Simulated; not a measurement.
A zone-centre phonon calculation of ScGa5Fe (P4/mmm, 7 atoms in the cell) with the program.

Level of theory: LDA (PW92), PAW files made with PBE (plane waves).

```xyz
7
Lattice="4.1175 0.0000 0.0000 0.0000 4.1175 0.0000 0.0000 0.0000 6.6047" Properties=species:S:1:pos:R:3 pbc="T T T"
Sc     0.0000     0.0000     0.0000
Ga     0.0000     2.0587     2.0213
Ga     0.0000     2.0587     4.5834
Ga     2.0587     0.0000     2.0213
Ga     2.0587     0.0000     4.5834
Ga     2.0587     2.0587     0.0000
Fe     0.0000     0.0000     3.3024
```

Reference input (self-consistent single point, DFT, PBEsol, plane waves, PAW files made with PBE): basis.ecutwfc = 420 eV; kpoints.mp_grid.grid = 5 5 3; hamiltonian.xc = pbesol; hamiltonian.pseudopotentials = {kind: paw} (the program's default PAW files); scf.occupations.method = gaussian; scf.occupations.width = 0.2 eV. This run's input differs from it in these lines:

Input:
```diff
@@ -19,3 +19,3 @@
 hamiltonian:
-  xc: pbesol
+  xc: lda
   pseudopotentials: { paw: { folder: ./paw }, kind: paw }
@@ -23,6 +23,4 @@
   occupations: { method: gaussian, width: 0.2 }
-output:
-  forces: true
-  eigenvalues: true
-  stress: true
+phonons:
+  method: dfpt
```

The program printed (abridged):

```
SCF iter   1: F=—  HF=-25050.229380 eV  |F-HF|=—  |Δ(HF+E_count)|=         —  Δρ=1.09e-1  dr2=2.28e1  ethr=3.10e-3  ⟨swp⟩=5.9  Hψ=3292  notcnv=0
all-band conjugate gradients solve this SCF's bands
preconditioner: auto → Resta (q_TF=auto, 2.640 Å⁻¹)
SCF iter   2: F=—  HF=-25047.807891 eV  |F-HF|=—  |Δ(HF+E_count)|=    2.42e0  Δρ=3.89e-2  dr2=3.46e0  ethr=3.10e-3  ⟨swp⟩=2.6  Hψ=2030  notcnv=0  defer=46
   [... lines left out ...]
SCF iter  13: F=—  HF=-25047.120689 eV  |F-HF|=—  |Δ(HF+E_count)|=   1.94e-9  Δρ=1.78e-6  dr2=2.44e-9  ethr=5.33e-11  ⟨swp⟩=2.6  Hψ=1752  notcnv=0  defer=41
SCF iter  14: F=—  HF=-25047.120689 eV  |F-HF|=—  |Δ(HF+E_count)|=  1.49e-10  Δρ=4.01e-7  dr2=1.57e-10  ethr=2.65e-12  ⟨swp⟩=2.0  Hψ=1623  notcnv=0  defer=41
SCF iter  15: F=—  HF=-25047.120689 eV  |F-HF|=—  |Δ(HF+E_count)|=  1.46e-10  Δρ=1.60e-7  dr2=4.71e-11  ethr=1.00e-12  ⟨swp⟩=2.0  Hψ=1441  notcnv=0  defer=41
SCF iter  16: F=-25047.120689 eV  HF=-25047.120689 eV  |F-HF|=7.28e-12  |Δ(HF+E_count)|=    0.00e0  Δρ=6.54e-8  dr2=4.93e-12  ethr=1.00e-12  ⟨swp⟩=10.1  Hψ=5233  notcnv=0
SCF 1 converged in 16 iterations: F = -25047.120689 eV  dr2 = 4.93e-12
DFPT response loops at Γ: preconditioner auto → Kerker (q_TF=auto, 2.640 Å⁻¹) (partly filled bands, converged f_vac=0.006) …
WARN: q = [0.0000, 0.0000, 0.0000]: the response loops show signs that the electronic state is unstable, or barely stable, against a charge, spin or orbital …
Free energy (F): -25047.120689 eV
Internal energy: -25047.063883 eV  (E = F + TS)
E sigma→0 (E₀):  -25047.092286 eV
Entropy (-TS):   -0.056805 eV (-8.115 meV/atom)
Fermi energy:    11.970405 eV
   [... lines left out ...]
  ASR residual per site (eV/Å²): 1.01e-4 7.88e-5 7.88e-5 7.88e-5 7.88e-5 1.90e-4 2.96e-5
  Γ frequencies (cm⁻¹): 0.00 0.00 0.00 92.67 92.67 110.45 113.03 113.03 125.17 133.94 133.94 186.05 186.05 204.85 206.62 220.88 225.10 225.10 225.53 276.73 276.73
  non-analytic LO–TO correction: not included (Born effective charges unavailable; polar crystals: no LO–TO splitting at Γ)
```

The run converged in 16 iterations. 

Summary of the result:
- Free energy E − TS (on the zero of these files) = -25047.1207 eV
- Fermi level (on the code's own zero) = 11.97 eV
- Zone-centre frequencies (cm⁻¹; negative means imaginary) = 0, 0, 0, 93, 93, 110, 113, 113, 125, 134, 134, 186, 186, 205, 207, 221, 225, 225, 226, 277, 277

The starting cell comes from a database of computed structures (which also holds hypothetical and non-ambient phases and stackings), without a prior relaxation at this level. Its lattice was rescaled by a random factor within 2.5 % of one. Spin polarisation is off, and no magnetic state was tried. The program warns that the electronic state may be unstable, so the frequencies hold for this non-magnetic state at this unrelaxed geometry and may not be those of the ground state.

Cost on one core of a shared machine: roughly 90 s.
